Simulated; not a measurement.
Consider SiO$_{2}$ in the rutile structure (space group P4_2/mnm, No. 136; a = 4.185 Å, c = 2.668 Å).

Computed with plane-wave PAW DFT at the r2SCAN level (unnamed code 500 eV), without spin-orbit coupling, earlier PAW set.

Before the change:

The band gap is 6.53 eV, the hole mass is 1.7 mₑ along c, 1.1 mₑ across (at Γ) and the density is 4.27 g/cm³. The width of the top valence band is 2.71 eV.

Now apply this change: cell and atoms relaxed at a pressure of 100 GPa.

Problem. What does the calculation give for the band gap, hole mass, density and width of the top valence band after the change?

Solution. The band gap grows by 1.53 eV to 8.06 eV; the hole mass becomes 1.2 mₑ along c, 1.0 mₑ across (at Γ) (base: 1.7 mₑ along c, 1.1 mₑ across (at Γ)); the density grows by 0.97 g/cm³ to 5.24 g/cm³; the width of the top valence band increases by 0.748 eV, from 2.71 eV to 3.45 eV.

Load acts through the strain it causes; cell and atoms are relaxed under it. Masses are band curvatures over ±0.01 Å⁻¹ around the edge. The relaxed cell keeps the rutile symmetry, though at 100 GPa rutile-type silica is known to distort to the orthorhombic CaCl₂-type structure, so these values are for a symmetry-held rutile cell. Competing high-pressure phases were not computed.
